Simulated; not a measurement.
(GaSb)7/(CdS)7 zinc blende (110) superlattice on GaSb (CdS held in this type, which need not be the stable form) (the substrate's cell is 0.3 % off cubic on its mesh, so the two in-plane strains differ)

A (110) superlattice of 7 layers of GaSb and 7 of CdS (both in the zinc blende type), in-plane lattice that of GaSb; the cell holds Ga7Sb7Cd7S7 (CdS held in this type, which need not be the stable form); the substrate's cell, relaxed on its own mesh, departs from cubic by 0.3 %.

Computed with PBE (plane waves to 420 eV, PAW). Spin–orbit coupling is left out; with elements this heavy it can move edges by tenths of an eV. Its k-point mesh 7×5×1, Fermi–Dirac width 0.01 eV.

The period is 29.48 Å and the in-plane lattice vector is 4.400 Å. The strain of bulk CdS held on this lattice, in plane and along the normal is +5.00 and +4.65 %, then -3.87 % and the PBE gap of the superlattice over the mesh and listed points off it is under 0.05 eV.

```xyz
28
Lattice="4.3996 0.0000 0.0000 0.0000 6.2011 0.0000 0.0000 0.0000 29.4850" Properties=species:S:1:pos:R:3 pbc="T T T"
Ga     0.0000    -0.1609    -0.0450
Sb     2.1998     1.3796    -0.0195
Ga     2.1998     2.8572     2.1957
Sb     0.0000     4.4191     2.1324
Ga     0.0000    -0.2327     4.3465
Sb     2.1998     1.3235     4.3858
Ga     2.1998     2.8738     6.5696
Sb     0.0000     4.4308     6.5696
Ga     0.0000    -0.2327     8.7927
Sb     2.1998     1.3235     8.7533
Ga     2.1998     2.8572    10.9434
Sb     0.0000     4.4191    11.0067
Ga     0.0000    -0.1609    13.1842
Sb     2.1998     1.3796    13.1586
Cd     2.1998     3.2878    15.2303
S      0.0000     4.8053    15.2315
Cd     0.0000     0.2879    17.2708
S      2.1998     1.7252    17.3150
Cd     2.1998     3.3777    19.3098
S      0.0000     4.8359    19.2806
Cd     0.0000     0.2681    21.3121
S      2.1998     1.7280    21.3121
Cd     2.1998     3.3777    23.3144
S      0.0000     4.8359    23.3435
Cd     0.0000     0.2879    25.3533
S      2.1998     1.7252    25.3091
Cd     2.1998     3.2878    27.3938
S      0.0000     4.8053    27.3926
```
